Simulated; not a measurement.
Levels about the gap of amorphous In24O37Ca (62 atoms in a cell of 879 Å³, 6.40 g/cm³; zone centre alone, so wide bands show as single levels with stretches between that a denser mesh fills), at the geometry that PBE relaxed, where it gives 0.6 GPa on a denser mesh. The participation number counts the atoms over which a state spreads; weights are charges in smoothed Voronoi cells. The levels come from a single point, so bond lengths are those of that geometry. Method of the levels: r2SCAN, scalar-relativistic without spin-orbit coupling. Sampling: the zone centre alone; Fermi-Dirac width 0.02 eV; no spin polarisation. At PBE the levels at the filled edge of the gap are localised (band-tail or defect states), and the nearest spread-out levels lie 0.7 eV apart at the zone centre. The bands' dispersion, which the zone centre alone doesn't sample, can be as large as this spacing, so it is a value of this cell and mesh.

The cell was made by melting and quenching with the CHGNet potential and then relaxed with DFT. O atoms were pushed apart under 1.9 Å during the dynamics, to hinder bonds among them. The hot cell started wider than the set density and was brought back towards it in steps. It is the lowest in DFT energy of 2 quenches. It is a model cell: composition and starting density were chosen by hand, and all elements were melted together. No dispersion term was used. Its density started from a set value of 6.40 and ended at 6.40 g/cm³. The simulated quench (nominally 330 K/ps over its main leg) is rapid and tends to freeze in more defects than a deposited or slowly cooled glass has. One small periodic cell is one sample of the glass; other quenches scatter about these values. The volume was held where the preparation left it and the shape relaxed, at a PBE pressure of 0.6 GPa. Stress components on the final sampling reach 0.7 GPa.

```
E - E(highest filled), eV  filling  participation number        largest on  weight O  weight In  weight Ca
-------------------------  -------  --------------------  ----------------  --------  ---------  ---------
-0.47                       filled                  16.7   O, 3 neighbours      0.94       0.06       0.00
-0.43                       filled                  13.9   O, 3 neighbours      0.93       0.06       0.00
-0.39                       filled                  14.4   O, 4 neighbours      0.94       0.06       0.00
-0.32                       filled                  11.9   O, 3 neighbours      0.94       0.05       0.01
-0.28                       filled                   4.7   O, 4 neighbours      0.93       0.06       0.01
-0.18                       filled                   8.5   O, 3 neighbours      0.94       0.06       0.00
0.00                        filled                   4.6   O, 3 neighbours      0.95       0.04       0.00
0.71                         empty                  58.1  In, 5 neighbours      0.54       0.45       0.01
3.59                         empty                  29.4  In, 5 neighbours      0.60       0.40       0.00
3.68                         empty                  32.7   O, 3 neighbours      0.58       0.41       0.01
3.81                         empty                  29.0  In, 5 neighbours      0.60       0.40       0.00
3.94                         empty                  42.8  In, 5 neighbours      0.61       0.39       0.00
3.95                         empty                  41.4  In, 5 neighbours      0.61       0.39       0.01
4.20                         empty                  45.1  In, 6 neighbours      0.60       0.39       0.01
```

Most localised among these is the filled level at +0.00 eV, on a O atom, which has 3 neighbours (In 2.07 Å, In 2.08 Å, Ca 2.32 Å).
